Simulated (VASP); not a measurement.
# InAs: energy against volume

InAs (zinc blende, F-43m, 29.587 Å³/atom and stress up to 0.07 GPa in the relaxed cell, cube axes along x, y and z) under an equal strain ε along all three axes. PBE in VASP (plane waves, PAW), 480 eV, 10×10×10 Γ-centred mesh, Methfessel-Paxton smearing 0.10 eV; ions are relaxed, or left where forces stay under 0.02 eV/Å, within the symmetry of each cell. Against the start cell, which lies near the measured one, the relaxed cell differs by 6.4 % in volume; the values below rest on it.

Here V stands for volume and E for E less E0.

```csv
volume (Å³/atom),E less E0 (meV/atom),pressure (GPa)
27.003,?,?
27.847,18.52,3.50
28.276,10.42,2.54
28.708,4.71,1.66
29.146,1.28,0.83
29.587,0.00,0.07
30.033,0.75,-0.63
30.484,3.42,-1.29
30.939,7.90,-1.89
31.398,14.09,-2.45
```

### Question
Using the third-order Birch-Murnaghan form, a cubic in V^(-2/3), estimate the missing E at V = 27.003 from the other rows, showing the fit.

### Answer
With u = V^(-2/3) - 0.1046, the rows have u = 0.0042465, 0.0031427, 0.0020591, 0.0009879, -0.0000640, -0.0011015, -0.0021248, -0.0031320, -0.0041233. Least squares gives E = 0.020 + 356.8·u + 927917·u² + 3343924·u³. Residuals (row less fit): -0.004, 0.010, -0.008, -0.001, -0.001, 0.002, 0.001, -0.002, 0.000; standard error 0.006 (degrees of freedom: 5). Its minimum lies at u = -0.0001925, so V0 = (0.1044075)^(-3/2) = 29.64. There d²E/du² = 1852000 and d³E/du³ = 2.006e7, so B0 = (4/9) × 29.64^(-7/3) × 1852000 × 0.160218 = 48.5 GPa (the last factor turns the table's units into GPa). At the withheld row, u = 0.0065029, so E = 0.020 + 356.8 × 0.0065029 + 927917 × 0.0065029² + 3343924 × 0.0065029³ = 42.499 meV/atom. The calculation gives 42.49 meV/atom, 0.009 meV/atom below the prediction (0.0 % of the range of E in the table). The row lies outside the fitted rows, so this is an extrapolation. From the scatter of the fitted rows alone, a prediction at this place has a standard error of 0.030 meV/atom, so the miss is 0.3 times that.

This level leaves no gap over 0.05 eV at strain -3.00, -2.00, -1.50, -1.00, -0.50, 0.00, 0.50, 1.00, 1.50, 2.00 %. Other structures, which can take over under pressure, weren't tried. The same form fitted to the pressure column gives B0' = 4.8. Rows are the converged runs of the series near zero and its far end; series whose fitted rows scatter by over a few per cent of the range, as at a crossing or softening among them, aren't shown in this form.
